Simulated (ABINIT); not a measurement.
ABINIT run on GeTe (R3m, 2 atoms in the cell): self-consistent single point.

Method: PBE, norm-conserving pseudopotentials (PseudoDojo nc-sr-05 PBE standard) (plane waves; ABINIT).

```
GeTe
1.0
    2.10078     1.21288     3.69006
   -2.10078     1.21288     3.69006
    0.00000    -2.42577     3.69006
Ge Te
1 1
Cartesian
  0.00000   0.00000  11.03418
  0.00000   0.00000   5.85366
```

Reference input (self-consistent single point, DFT, PBE, plane waves, norm-conserving pseudopotentials (PseudoDojo nc-sr-05 PBE standard)): pseudos = [Ge.upf, Te.upf]; ecut = 1116 eV; occopt = 1; ngkpt = 3 3 3; nshiftk = 1; shiftk = 0 0 0; potentials = PseudoDojo nc-sr-05 PBE standard; nband = 17; kptopt = 1; nstep = 80; tolvrs = 1e-12; diemac = 6. This run's input differs from it in these lines:

```diff
@@ -17,4 +17,5 @@
 ecut 1116 eV
-occopt 1
-nband 17
+occopt 3
+tsmear 0.00183747
+nband 15
 kptopt 1
```

The program printed (abridged):

```
 wfconv:    15 bands initialized randomly with npw=  4767, for ikpt=     2
 wfconv:    15 bands initialized randomly with npw=  4787, for ikpt=     3
 wfconv:    15 bands initialized randomly with npw=  4774, for ikpt=     4
 wfconv:    15 bands initialized randomly with npw=  4808, for ikpt=     5
 wfconv:    15 bands initialized randomly with npw=  4779, for ikpt=     6
_setup2: Arith. and geom. avg. npw (full set) are    4780.259    4780.244
 initro: for itypat=  1, take pseudo charge density from pp file
 initro: for itypat=  2, take pseudo charge density from pp file

 getcut: wavevector=  0.0000  0.0000  0.0000  ngfft=  50  50  50
         ecut(hartree)=     41.012   => boxcut(ratio)=   2.07871

 1/G**2 cut-off applied in the following step : cutoff-mode = CRYSTAL

 1/G**2 cut-off applied in the following step : cutoff-mode = CRYSTAL

 1/G**2 cut-off applied in the following step : cutoff-mode = CRYSTAL

 ITER STEP NUMBER     1
 Max number of non-self-consistent loops: 2

 newocc:
  The calling routine gives nelect=   0.30000000D+02
  The lowest bound is  -0.12497896D+01, with nelect=  0.00000000D+00
  The highest bound is   0.50580480D+00, with nelect=  0.30000000D+02

--- !BUG
src_file: m_occ.F90
src_line: 643
mpi_rank: 0
message: |

     newocc:
      The calling routine gives nelect=   0.30000000D+02
      The lowest bound is  -0.12497896D+01, with nelect=  0.00000000D+00
      The highest bound is   0.50580480D+00, with nelect=  0.30000000D+02
...

  Action: contact ABINIT group (please attach the output of `abinit -b`)

 abinit_abort: decision taken to exit. Check above messages for more info
Abort(13) on node 0 (rank 0 in comm 0): application called MPI_Abort(MPI_COMM_WORLD, 13) - process 0

--- !BUG
src_file: m_occ.F90
src_line: 643
mpi_rank: 0
message: |

     newocc:
      The calling routine gives nelect=   0.30000000D+02
      The lowest bound is  -0.12497896D+01, with nelect=  0.00000000D+00
      The highest bound is   0.50580480D+00, with nelect=  0.30000000D+02
...

  Action: contact ABINIT group (please attach the output of `abinit -b`)
```

The program stopped within the first SCF iteration, when it set the occupations: 15 bands hold just the 30 electrons, which leaves no empty band for the smearing.

The starting cell comes from a database of computed structures (which also holds hypothetical and non-ambient phases and stackings), without a prior relaxation at this level. Its lattice was rescaled by up to half a per cent. One atom was moved a little off its site on purpose.
